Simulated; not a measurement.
Start of a relaxation of hcp Mg (1 0 0) on 3C silicon carbide (1 1 1) (film strained to the substrate, started from cuts of the bulks and a machine-learned relaxation; slabs C12Si12 and Mg8, which can lie off the formulas), prepared with a machine-learned potential:

```
CELL_PARAMETERS angstrom
      5.36438     0.00000    -0.05178
      0.00000     3.09713    -0.00489
      1.73762     0.07988    26.20477
ATOMIC_POSITIONS crystal
  C  0.82431 0.51601 0.01844
  C  0.07302 0.35610 0.01435
  C  0.34962 0.72278 0.10394
  C  0.84386 0.17939 0.11530
  C  0.99000 0.69686 0.20755
  C  0.47980 0.20543 0.20505
  C  0.62405 0.69605 0.30182
  C  0.12649 0.19463 0.30326
  C  0.26603 0.69433 0.39977
  C  0.76465 0.19458 0.39830
  C  0.90412 0.69423 0.49476
  C  0.40066 0.19406 0.49556
  Si 0.16708 0.23530 0.08436
  Si 0.70296 0.67119 0.08745
  Si 0.82542 0.19683 0.18532
  Si 0.32420 0.70768 0.17902
  Si 0.46358 0.19672 0.27743
  Si 0.96684 0.69502 0.27937
  Si 0.10705 0.19455 0.37535
  Si 0.60405 0.69483 0.37405
  Si 0.74326 0.19444 0.46955
  Si 0.24272 0.69456 0.47195
  Si 0.44165 0.19136 0.56586
  Si 0.80166 0.69035 0.56396
  Mg 0.04589 0.17823 0.63035
  Mg 0.53165 0.66922 0.66712
  Mg 0.01027 0.65675 0.73759
  Mg 0.50315 0.14518 0.77620
  Mg 0.00062 0.17557 0.84326
  Mg 0.50379 0.63214 0.88291
  Mg 0.02398 0.85903 0.95193
  Mg 0.49980 0.14107 0.99620
```

All values below come from PBE (plane waves to 420 eV, PAW). Scalar-relativistic, without spin–orbit coupling; the runs are not spin-polarised. Its k-point mesh 6×10×1, Fermi–Dirac width 0.05 eV.

Held fixed: cell quantities a, b, gamma; free forces relaxed under 0.04 eV/Å.

**Question.** What does it relax into, and how much energy is released?

**Answer.** The energy falls by 0.729 eV, and the end has space group P1.

```
CELL_PARAMETERS angstrom
      5.36452     0.00020    -0.03429
     -0.00049     3.09643    -0.06578
      1.82417    -0.43539    26.31359
ATOMIC_POSITIONS crystal
  C  0.82353 0.40102 0.01724
  C  0.08079 0.31457 0.01773
  C  0.35433 0.60979 0.10673
  C  0.85028 0.06658 0.11298
  C  0.99305 0.61302 0.20673
  C  0.48924 0.12412 0.20570
  C  0.62718 0.65072 0.30180
  C  0.12863 0.14802 0.30287
  C  0.26517 0.68029 0.39948
  C  0.76479 0.18047 0.39742
  C  0.89976 0.71132 0.49351
  C  0.40468 0.21142 0.49522
  Si 0.17879 0.11443 0.08473
  Si 0.70067 0.55224 0.08680
  Si 0.83183 0.10317 0.18354
  Si 0.33223 0.61871 0.18083
  Si 0.46715 0.14368 0.27787
  Si 0.97008 0.63961 0.27868
  Si 0.10698 0.17216 0.37484
  Si 0.60449 0.67307 0.37391
  Si 0.74227 0.20341 0.46891
  Si 0.24293 0.70401 0.47222
  Si 0.45224 0.23514 0.56701
  Si 0.81180 0.73474 0.56482
  Mg 0.04935 0.26284 0.63603
  Mg 0.53430 0.77707 0.67068
  Mg 0.02508 0.80012 0.74010
  Mg 0.51801 0.31338 0.77553
  Mg 0.99458 0.33366 0.84700
  Mg 0.48519 0.84887 0.87865
  Mg 0.96555 0.84476 0.95744
  Mg 0.46126 0.37805 0.98030
```
